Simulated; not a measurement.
Consider the energy of configuration A over configuration B. The value is E(A) − E(B).

Cell A: a slab of GaN (wurtzite, P6₃mc) cut along (0001), 38 atoms, hexagonal cell of 6.44 Å (35.9 Å²), symmetry P1 within 0.02 Å, 11.7 Å thick under 15 Å of vacuum, in-plane vectors held at the crystal's; planes from bottom to top: H3 | N4 | Ga4 | N4 | Ga4 | N4 | Ga4 | Ga4N4 | N | H2, its two faces unlike (dipole correction applied); added, foreign or displaced atoms, above the top plane and below the bottom plane: three times H bound to 1 N at 1.03 Å; NH2 bound through N to 2 Ga at 2.11 Å; spin state with PBE: run without spin, k-point mesh 4×4×1.
```
CELL_PARAMETERS angstrom
      6.43675     0.00000     0.00000
      3.21837     5.57439     0.00000
      0.00000     0.00000    26.71483
ATOMIC_POSITIONS crystal
  N  0.00020 0.99197 0.33666
  Ga 0.16821 0.15844 0.36006
  N  0.00050 0.49215 0.33635
  Ga 0.18146 0.65130 0.35848
  N  0.50111 0.99132 0.33605
  Ga 0.65918 0.17272 0.35836
  N  0.50033 0.49176 0.33400
  Ga 0.65999 0.65144 0.35817
  N  0.16882 0.15848 0.43266
  Ga 0.99835 0.99305 0.45661
  N  0.16560 0.65938 0.43265
  Ga 0.99888 0.49373 0.45726
  N  0.66580 0.15712 0.43253
  Ga 0.50327 0.98880 0.45812
  N  0.66777 0.65917 0.43232
  Ga 0.50095 0.49189 0.45654
  N  0.99780 0.99749 0.52941
  Ga 0.16336 0.15929 0.55589
  N  0.00004 0.49182 0.53095
  Ga 0.16368 0.66618 0.55407
  N  0.50293 0.98663 0.53287
  Ga 0.66986 0.15976 0.55575
  N  0.50085 0.49203 0.53062
  Ga 0.67158 0.64901 0.55635
  N  0.16798 0.15846 0.62987
  Ga 0.99840 0.99588 0.66801
  N  0.15775 0.67782 0.62498
  Ga 0.03145 0.48659 0.65395
  N  0.66667 0.15849 0.62974
  Ga 0.50480 0.98367 0.64199
  N  0.67633 0.64047 0.63753
  Ga 0.47526 0.48641 0.65398
  H  0.00211 0.99381 0.29825
  H  0.00301 0.48823 0.29795
  H  0.49707 0.99350 0.29765
  N  0.27075 0.45257 0.71169
  H  0.19099 0.61187 0.73132
  H  0.33964 0.31518 0.73725
```

Cell B: a slab of GaN (wurtzite, P6₃mc) cut along (0001), 38 atoms, hexagonal cell of 6.44 Å (35.9 Å²), symmetry P1 within 0.02 Å, 12.0 Å thick under 16 Å of vacuum, in-plane vectors held at the crystal's; planes from bottom to top: H3 | N4 | Ga4 | N4 | Ga4 | N4 | Ga4 | Ga4N4 | N | H2, its two faces unlike (dipole correction applied); added, foreign or displaced atoms, above the top plane and below the bottom plane: Ga bound to 3 N at 2.15–2.19 Å; three times H bound to 1 N at 1.03 Å; NH2 bound through N to 1 Ga at 1.87 Å; spin state with PBE: run without spin, k-point mesh 4×4×1.
```
CELL_PARAMETERS angstrom
      6.43675     0.00000     0.00000
      3.21837     5.57439     0.00000
      0.00000     0.00000    27.82680
ATOMIC_POSITIONS crystal
  N  0.99762 0.00311 0.32522
  Ga 0.16439 0.17031 0.34783
  N  0.99742 0.50404 0.32517
  Ga 0.17887 0.66271 0.34638
  N  0.49828 0.00309 0.32521
  Ga 0.65714 0.18463 0.34622
  N  0.49770 0.50369 0.32287
  Ga 0.65733 0.66282 0.34640
  N  0.16437 0.17035 0.41749
  Ga 0.99658 0.00302 0.44101
  N  0.16331 0.67024 0.41760
  Ga 0.99690 0.50467 0.44148
  N  0.66490 0.16901 0.41737
  Ga 0.49941 0.00294 0.44121
  N  0.66522 0.67049 0.41763
  Ga 0.49824 0.50284 0.44080
  N  0.99763 0.00413 0.51146
  Ga 0.16738 0.16506 0.53672
  N  0.99792 0.50254 0.51254
  Ga 0.16311 0.67345 0.53374
  N  0.49721 0.00438 0.51167
  Ga 0.66641 0.16557 0.53657
  N  0.49843 0.50270 0.51223
  Ga 0.66164 0.67494 0.53538
  N  0.16606 0.16720 0.60720
  Ga 0.99262 0.01370 0.63382
  N  0.16165 0.67558 0.60638
  Ga 0.99784 0.50098 0.61894
  N  0.66584 0.16717 0.60709
  Ga 0.49180 0.01559 0.64837
  N  0.66057 0.67758 0.60799
  Ga 0.50002 0.50088 0.61896
  H  0.99974 0.00439 0.28835
  H  0.99885 0.50091 0.28830
  H  0.49496 0.00422 0.28834
  N  0.01280 0.97423 0.70058
  H  0.11511 0.02895 0.71852
  H  0.85619 0.02725 0.71857
```

Computed with an electronic-structure code (plane waves, PAW), the program's default PAW set, cutoff 420 eV, 500 eV for r2SCAN. The structures are at rest with PBE, within the held lattices; other levels are single points on them. HSE06 runs on coarser k-point meshes, mended by the PBE difference between the two meshes. Neutral cells; Fermi-Dirac smearing of at most 0.05 eV in the solids, energies taken to zero width. The lattices are those relaxed with PBE, so at other levels the solids can be strained, which adds to the spread. Larger cells are relaxed from a start prepared with the learned potential CHGNet, on a coarser mesh till forces fall under 0.03 eV/Å, which some starts already meet. A dispersion term (D3(BJ), or D4 for r2SCAN) was computed beside these levels and is taken off wherever the name lacks it. Static lattices, no vibrational contributions. No structure search was made; lower ones may exist. Values are for these cell sizes.

Task: Estimate the value that HSE06 returns for this input.

Result: -0.21 eV for A less B, so A lies lower.

Task: What do the other levels give, and how wide is the spread?

Result: 
| Method | value (eV) | less HSE06 |
|---|---|---|
| PBE | -0.23 | -0.02 |
| r2SCAN | -0.24 | -0.03 |

The levels shown span only 0.03 eV, too little to tell them apart.

The program is a first-principles code.
